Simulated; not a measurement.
# A computed series for Zr: response to strain

Start from Zr in the hcp (Mg type) structure (space group P6_3/mmc, No. 194; relaxed with 0.1 eV smearing).

```
CELL_PARAMETERS angstrom
      3.23041     0.00000     0.00000
     -1.61520     2.79762     0.00000
      0.00000     0.00000     5.17879
ATOMIC_POSITIONS crystal
  Zr 0.66667 0.33333 0.75000
  Zr 0.33333 0.66667 0.25000
```

Strains are applied to the cell and any free atomic positions relax.

Calculations: DFT with PBE, PAW potentials and a 420 eV plane-wave cutoff, no spin-orbit coupling.

Candidates:
(a) isotropic strain +1.50 %
(b) isotropic strain +1.00 %
(c) isotropic strain −2.00 %

Notes on the quantities. energy relative to the base: free energy F.

Question: Order them by energy relative to the base, lowest first.

Answer: (b) isotropic strain +1.00 % (+6.0 meV/atom), (a) isotropic strain +1.50 % (+13 meV/atom), (c) isotropic strain −2.00 % (+26 meV/atom)

No phonon test of stability was made. The final runs are not spin-polarised.
